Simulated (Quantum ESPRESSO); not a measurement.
Checking a run of Quantum ESPRESSO on Nb3Au (Pm-3n, 8 atoms in the cell). The aim is a self-consistent single point with DFT, LDA (PZ), plane waves, GBRV 1.5 ultrasoft (LDA) pseudopotentials.

Cell that was meant: a = 5.1980 Å, b = 5.1980 Å, c = 5.1980 Å, α = 90.00°, β = 90.00°, γ = 90.00°.

Part of the input:

```fortran
&SYSTEM
   ibrav = 1
   celldm(1) = 9.8227963958
   nat = 7
   ntyp = 2
   ecutwfc = 40
   ecutrho = 320
```

Output (repeated stretches shortened):

```
     G-vector sticks info
     --------------------
     sticks:   dense  smooth     PW     G-vecs:    dense   smooth      PW
   [... lines left out ...]
        k(    1) = (   0.0714286   0.0714286   0.0714286), wk =   0.0466472
        k(    2) = (   0.0714286   0.0714286   0.2142857), wk =   0.0466472
        k(    3) = (   0.0714286   0.0714286   0.3571429), wk =   0.0466472
   [... 37 lines left out ...]

     Dense  grid:    91911 G-vectors     FFT dimensions: (  60,  60,  60)

     Smooth grid:    32423 G-vectors     FFT dimensions: (  40,  40,  40)

     Initial potential from superposition of free atoms

     starting charge      86.9890, renormalised to      87.0000
     Self-consistent Calculation

     iteration #  1     ecut=    40.00 Ry     beta= 0.70

     total energy              =    -819.44615517 Ry
     estimated scf accuracy    <       1.44080940 Ry

     iteration #  2     ecut=    40.00 Ry     beta= 0.70

     total energy              =    -818.31347112 Ry
     estimated scf accuracy    <      12.57797738 Ry

     iteration #  3     ecut=    40.00 Ry     beta= 0.70

     total energy              =    -819.82861507 Ry
     estimated scf accuracy    <       3.50261037 Ry

   [... 9 blocks of this kind left out ...]

     iteration # 13     ecut=    40.00 Ry     beta= 0.70

     total energy              =    -820.17339354 Ry
     estimated scf accuracy    <          9.9E-10 Ry

     iteration # 14     ecut=    40.00 Ry     beta= 0.70
     End of self-consistent calculation

     the Fermi energy is    14.8230 ev

!    total energy              =    -820.17339354 Ry
     estimated scf accuracy    <          4.2E-11 Ry
     smearing contrib. (-TS)   =       0.00050283 Ry
     internal energy E=F+TS    =    -820.17389638 Ry

     convergence has been achieved in  14 iterations

     Forces acting on atoms (cartesian axes, Ry/au):

     atom    1 type  1   force =     0.00000000    0.00000000    0.01710772
     atom    2 type  1   force =     0.00000000    0.00000000   -0.01710772
     atom    3 type  2   force =     0.00891265    0.00000000   -0.00708945
     atom    4 type  2   force =    -0.00000000    0.00891265    0.00708945
   [... lines left out ...]

     Total force =     0.033228     Total SCF correction =     0.000013

          total   stress  (Ry/bohr**3)                   (kbar)     P=     -133.54
  -0.00086873  -0.00000000   0.00000000         -127.79       -0.00        0.00
  -0.00000000  -0.00086873   0.00000000           -0.00     -127.79        0.00
   0.00000000   0.00000000  -0.00098587            0.00        0.00     -145.03

   JOB DONE.
```

Q: Can these results be used? Check the input.

A: The run is not sound. The fault is an atom count that does not match the list of atoms. The program trusts the stated count: too many runs off the end of the list, too few drops the atoms at the end of the list, here the last Nb, with only a warning. To fix it, make the count match the list. The run converged in 14 iterations without an error; against the sound input the pressure goes from -7.01 to -13.35 GPa and the largest force goes from 0.000 to 0.440 eV/Å. The full log also holds: “Warning: card NB    0.0000000000    0.5000000000    0.2500000000 ignored”.

The sound input it was made from differs as follows (other fixes are possible):
```diff
-   nat = 7
+   nat = 8
```

With that input, the run converged in 13 iterations: free energy E − TS -12768.4643 eV; Fermi level (on the code's own zero) 17.81 eV; pressure -7.01 GPa (DFT, LDA (PZ), plane waves, GBRV 1.5 ultrasoft (LDA) pseudopotentials).

On the sound input: the starting cell comes from a database of published, mostly measured structures (it also holds non-ambient and calculated ones), without a prior relaxation at this level. Spin polarisation is off. With a pressure of about -7 GPa the cell is away from its equilibrium volume at this level.
